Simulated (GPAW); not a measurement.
**A self-consistent single point of YOs₂Si₂ (I4/mmm, 5 atoms in the cell) with GPAW**

Method: LDA (Perdew-Wang 92), real-space grid, GPAW PAW datasets LDA (gpaw-data 1.0.1) in GPAW.

The input file:

```python
from ase import Atoms
from gpaw import GPAW

atoms = Atoms(['Y', 'Os', 'Os', 'Si', 'Si'],
              cell=[[-2.067700, 2.067700, 4.845400],
                    [2.067700, -2.067700, 4.845400],
                    [2.067700, 2.067700, -4.845400]],
              positions=[[0.000000, 0.000000, 0.000000],
                         [0.000000, 2.067700, 2.422700],
                         [2.067700, 0.000000, 2.422700],
                         [0.000000, -0.000000, 3.634050],
                         [-0.000000, 0.000000, 6.056750]],
              pbc=True)

calc = GPAW(mode='fd',
            h=0.2,
            xc='LDA',
            kpts={'size': (6, 6, 6), 'gamma': True},
            occupations={'name': 'methfessel-paxton', 'width': 0.2, 'order': 0},
            nbands=-9,
            convergence={'forces': 0.001},
            symmetry={'symmorphic': False, 'tolerance': 0.0005},
            maxiter=120,
            txt='-')

atoms.calc = calc

energy = atoms.get_potential_energy()
print('Energy (eV):', round(energy, 6))
forces = atoms.get_forces()
print('Forces (eV/Ang):')
print(forces.round(5))
```

The program printed (abridged):

```
Input parameters:
  convergence: {forces: 0.001}
  h: 0.2
  kpts: {gamma: True,
         size: (6, 6, 6)}
  maxiter: 120
  mode: fd
  nbands: -9
  occupations: {name: methfessel-paxton,
                order: 0,
                width: 0.2}
  symmetry: {symmorphic: False,
             tolerance: 0.0005}

species:
  Y:
    name: Yttrium
    Z: 39.0
    valence: 11
    core: 28
    charge: 0.0
    file: Y.LDA.gz

    # Using partial waves for Y as LCAO basis

  Os:
    name: Osmium
    Z: 76.0
    valence: 14
    core: 62
    charge: 0.0
    file: Os.LDA.gz

    # Using partial waves for Os as LCAO basis

  Si:
    name: Silicon
    Z: 14.0
    valence: 4
    core: 10
    charge: 0.0
    file: Si.LDA.gz

    # Using partial waves for Si as LCAO basis

Reference energy: -1045019.615690  # eV

Spin-paired calculation

site-packages/gpaw/utilities/gpts.py:44: UserWarning: Initial realspace grid (20,20,16) inconsistent with symmetries.
site-packages/gpaw/utilities/gpts.py:71: UserWarning: Using symmetrized grid: (20,20,20).

  warnings.warn('Using symmetrized grid: ({},{},{}).\n'.format(*N_c))
Convergence criteria:
 Maximum [total energy] change in last 3 cyles: 0.0005 eV / valence electron
 Maximum integral of absolute [dens]ity change: 0.0001 electrons / valence electron
 Maximum integral of absolute [eigenst]ate change: 4e-08 eV^2 / valence electron
 Maximum change in the atomic [forces] across last 2 cycles: 0.001 eV/Ang OR
Maximum error relative to the maximum force is below inf
 Maximum number of scf [iter]ations: 120

Symmetries present (total): 16
Symmetries with fractional translations: 0
216 k-points: 6 x 6 x 6 Monkhorst-Pack grid + [1/12,1/12,1/12]
30 k-points in the irreducible part of the Brillouin zone
       k-points in crystal coordinates                weights
   0:     0.00000000    0.00000000    0.00000000          1/216
   1:     0.16666667   -0.16666667    0.00000000          4/216
   2:     0.16666667   -0.16666667    0.16666667          4/216
   [... 7 lines left out ...]
          ...
  29:     0.50000000    0.50000000    0.50000000          1/216

Wave functions: Uniform real-space grid
  Kinetic energy operator: 12*3+1=37 point O(h^6) finite-difference Laplacian

Occupation numbers: Methfessel-Paxton:
  width: 0.2000  # eV
  order: 0

Eigensolver

Densities:
  Coarse grid: 20*20*20 grid
  Fine grid: 40*40*40 grid
  Total Charge: 0.000000

Density mixing:
  Method: separate
  Backend: pulay
  Linear mixing parameter: 0.05
  old densities: 5
  Damping of long wavelength oscillations: 50

Hamiltonian:
  XC and Coulomb potentials evaluated on a 40*40*40 grid
  Interpolation: tri-quintic (5. degree polynomial)
  Poisson solver: FastPoissonSolver using
    Stencil: 12*3+1=37 point O(h^6) finite-difference Laplacian
    FFT axes: [np.int64(0), np.int64(1), np.int64(2)]
    FST axes: []

Number of atoms: 5
Number of atomic orbitals: 45
Number of bands in calculation: 32
Number of valence electrons: 47
Bands to converge: occupied

Density initialized from atomic densities
  32 bands from LCAO basis set

Atomic positions and initial magnetic moments

Positions:
   0 Y      0.000000    0.000000    0.000000    ( 0.0000,  0.0000,  0.0000)
   1 Os     0.000000    2.067700    2.422700    ( 0.0000,  0.0000,  0.0000)
   2 Os     2.067700    0.000000    2.422700    ( 0.0000,  0.0000,  0.0000)
   3 Si     0.000000   -0.000000    3.634050    ( 0.0000,  0.0000,  0.0000)
   4 Si    -0.000000    0.000000    6.056750    ( 0.0000,  0.0000,  0.0000)

Unit cell:
           periodic     x           y           z      points  spacing
  1. axis:    yes   -2.067700    2.067700    4.845400    20     0.1902
  2. axis:    yes    2.067700   -2.067700    4.845400    20     0.1902
  3. axis:    yes    2.067700    2.067700   -4.845400    20     0.1462

  Lengths:   5.659388   5.659388   5.659388
  Angles:  137.140822 137.140822  62.221451

Effective grid spacing dv^(1/3) = 0.2180

     iter     time        total  log10-change:
                         energy   eigst   dens  force
iter:   1 --:--:--   -46.322930
iter:   2 --:--:--   -46.607364   +0.08  -1.28
iter:   3 --:--:--   -46.611665   -0.40  -1.29
iter:   4 --:--:--   -46.157664   -0.56  -1.31
iter:   5 --:--:--   -46.392999   -0.47  -1.61
iter:   6 --:--:--   -46.267818   -1.21  -1.73
iter:   7 --:--:--   -46.270014   -1.42  -2.03
iter:   8 --:--:--   -46.236862   -1.93  -2.05
iter:   9 --:--:--   -46.312922   -1.61  -2.23
iter:  10 --:--:--   -46.224060   -1.72  -1.81
iter:  11 --:--:--   -46.226564   -2.17  -2.86
iter:  12 --:--:--   -46.227627c  -2.55  -2.94
iter:  13 --:--:--   -46.231991c  -2.43  -2.85
iter:  14 --:--:--   -46.231452c  -3.12  -2.57
iter:  15 --:--:--   -46.227891c  -3.25  -2.57
iter:  16 --:--:--   -46.229523c  -3.69  -2.79
iter:  17 --:--:--   -46.227166c  -2.93  -2.66
   [... 3 lines left out ...]
iter:  21 --:--:--   -46.227061c  -4.23  -3.54
iter:  22 --:--:--   -46.227015c  -4.37  -3.36
iter:  23 --:--:--   -46.227016c  -4.95  -3.79
iter:  24 --:--:--   -46.227014c  -4.73  -3.82
iter:  25 --:--:--   -46.227014c  -4.98  -3.68
iter:  26 --:--:--   -46.227149c  -4.32  -4.07c
iter:  27 --:--:--   -46.227008c  -4.82  -3.50
iter:  28 --:--:--   -46.226998c  -4.97  -4.10c
iter:  29 --:--:--   -46.227005c  -5.84  -4.32c
iter:  30 --:--:--   -46.226997c  -6.05  -4.21c
iter:  31 --:--:--   -46.226996c  -6.03  -4.65c
iter:  32 --:--:--   -46.226997c  -6.88  -4.65c
iter:  33 --:--:--   -46.226997c  -7.19  -4.86c
iter:  34 --:--:--   -46.226996c  -7.18  -4.89c
iter:  35 --:--:--   -46.226997c  -7.31  -4.90c
iter:  36 --:--:--   -46.226996c  -7.72c -5.02c
iter:  37 --:--:--   -46.226996c  -8.26c -5.11c -3.26c

Converged after 37 iterations.

Dipole moment: (-1.097535, -1.097535, 1.695724) |e|*Ang

Energy contributions relative to reference atoms: (reference = -1045019.615690)

Kinetic:        +27.240058
Potential:      -24.355665
External:        +0.000000
XC:             -48.866700
Entropy (-ST):   -0.053379
Local:           -0.217999
SIC:             +0.000000
--------------------------
Free energy:    -46.253686
Extrapolated:   -46.226996

Showing only first 2 kpts
 Kpt  Band  Eigenvalues  Occupancy
  0    21     10.00735    1.98653
  0    22     10.00769    1.98644
  0    23     10.01011    1.98577
  0    24     10.87258    0.00027

  1    21      9.76917    1.99997
  1    22      9.81346    1.99988
  1    23      9.82146    1.99985
  1    24     10.33414    1.12735

Fermi level: 10.35680

No gap
No difference between direct/indirect transitions
Energy (eV): -46.226996

Forces in eV/Ang:
  0 Y    -0.00000    0.00000    0.00000
  1 Os    0.00000    0.00000    0.00000
  2 Os    0.00000    0.00000    0.00000
  3 Si   -0.00000   -0.00000   -0.70122
  4 Si    0.00000    0.00000    0.70122
```

The run converged in 37 iterations.

The starting cell comes from a database of published, mostly measured structures (it also holds non-ambient and calculated ones), without a prior relaxation at this level. Spin-orbit coupling is off. Spin polarisation is off.

Cost on one core of a shared machine: roughly 8 min.
